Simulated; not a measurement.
Structures of equal composition on the (113) surface of silicon: 1 pair of surface atoms bonded, C on one of 4 surface atoms, H on every dangling bond; 1 pair of surface atoms bonded, C on one of 4 atoms under the surface, H on every dangling bond. The cell run holds two 1x1 cells and one C atom, so the energy difference per C atom is twice that per 1x1 cell. The slabs share one bottom face, and each structure is named by its start. These are constructed structures in small cells; real faces may alloy, dewet or reconstruct in larger ones, and not all known structures of the face are among them. Slabs of about 17 Å, Fermi-Dirac smearing of 0.025 eV. Bottom of the slabs: built like the top, H on every dangling bond, free. Relaxed from the named starts with such symmetry as they have, on meshes of like density; energies extrapolated to zero smearing; spin only where a row says so; no spin-orbit coupling, no U. Brackets mark spin-polarised runs, whose order is one that fits the cell. Where a second, spin-polarised start was run, the lower counts.

All values below come from PBE (plane waves to 420 eV, PAW).

Question: Rank these by energy per 1x1 cell (lowest first), as PBE gives it.

Answer: 1 pair of surface atoms bonded, C on one of 4 surface atoms, H on every dangling bond (0.000 eV, gap 1.00 eV on the mesh), 1 pair of surface atoms bonded, C on one of 4 atoms under the surface, H on every dangling bond (0.544 eV (like top atoms buckled by 0.4 Å), gap 0.86 eV on the mesh)
